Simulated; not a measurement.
A set of cells, compared by their band gap.

Cell A: BeSnN2 (Pna2₁), 16 atoms in the cell; this is a structure built by hand that this text hasn't matched to a measured one, k-point mesh 8×8×6 on the run's own vectors.
```yaml
crystal:
  lattice:
    - [0.00000, 0.00000, 5.10271]
    - [5.48534, 0.00000, 0.00000]
    - [0.00000, 6.22734, 0.00000]
  atoms:
    - { symbol: Sn, position: [0.99696, 0.60407, 0.87798] }
    - { symbol: Sn, position: [0.49696, 0.39593, 0.12202] }
    - { symbol: Sn, position: [0.49696, 0.89593, 0.37798] }
    - { symbol: Sn, position: [0.99696, 0.10407, 0.62202] }
    - { symbol: Be, position: [0.99941, 0.07530, 0.12477] }
    - { symbol: Be, position: [0.49941, 0.92470, 0.87523] }
    - { symbol: Be, position: [0.49941, 0.42470, 0.62477] }
    - { symbol: Be, position: [0.99941, 0.57530, 0.37523] }
    - { symbol: N, position: [0.40567, 0.60504, 0.85065] }
    - { symbol: N, position: [0.90567, 0.39496, 0.14935] }
    - { symbol: N, position: [0.90567, 0.89496, 0.35065] }
    - { symbol: N, position: [0.40567, 0.10504, 0.64935] }
    - { symbol: N, position: [0.34398, 0.55070, 0.40038] }
    - { symbol: N, position: [0.84398, 0.44930, 0.59962] }
    - { symbol: N, position: [0.84398, 0.94930, 0.90038] }
    - { symbol: N, position: [0.34398, 0.05070, 0.09962] }
```

Cell B: BeSnN2 (R-3m), 4 atoms in the cell; this is a structure built by hand that this text hasn't matched to a measured one, k-point mesh 14×14×14 on the run's own vectors.
```
CELL_PARAMETERS angstrom
     -1.52002     2.63275     0.00000
     -3.04003     0.00000     0.00000
     -1.52002     0.87758     4.78848
ATOMIC_POSITIONS crystal
  Be 0.00000 0.00000 0.00000
  Sn 0.50000 0.50000 0.50000
  N  0.74246 0.74246 0.77261
  N  0.25754 0.25754 0.22739
```

Computed with an electronic-structure code (plane waves, PAW), the program's default PAW set, cutoff 420 eV, 500 eV for r2SCAN. The structures are at rest with PBE+D3(BJ); other levels are single points on them. HSE06 runs on coarser k-point meshes, which give the PBE gaps of the finer ones within 0.03 eV. Neutral cells; Fermi-Dirac smearing of at most 0.05 eV in the solids, energies taken to zero width. The lattices are those relaxed with PBE+D3(BJ), so at other levels the solids can be strained, which adds to the spread. No structure search was made; lower ones may exist. The runs are scalar-relativistic, without spin-orbit coupling. A dispersion term ran beside these levels; it doesn't touch the electrons. Gaps are highest filled to lowest empty Kohn-Sham level on the run's k-point mesh, states of defects and surfaces included; edges off the mesh make the true gap smaller, and under 0.08 eV counts as none.

### Question
Give the band gap (eV) at the level HSE06, cell by cell.

### Answer
| cell | HSE06 |
|---|---|
| A | 2.48 |
| B | 2.77 |

With HSE06 the value of B exceeds that of A by 0.29 eV.

### Question
How do the other levels compare?

### Answer
| system | PBE | r2SCAN |
|---|---|---|
| A | 1.36 (direct) | 1.73 (direct) |
| B | 1.63 (indirect) | 2.14 (indirect) |

With PBE the value of B exceeds that of A by 0.27 eV. With r2SCAN the value of B exceeds that of A by 0.41 eV.

The program is a code for electronic structure.
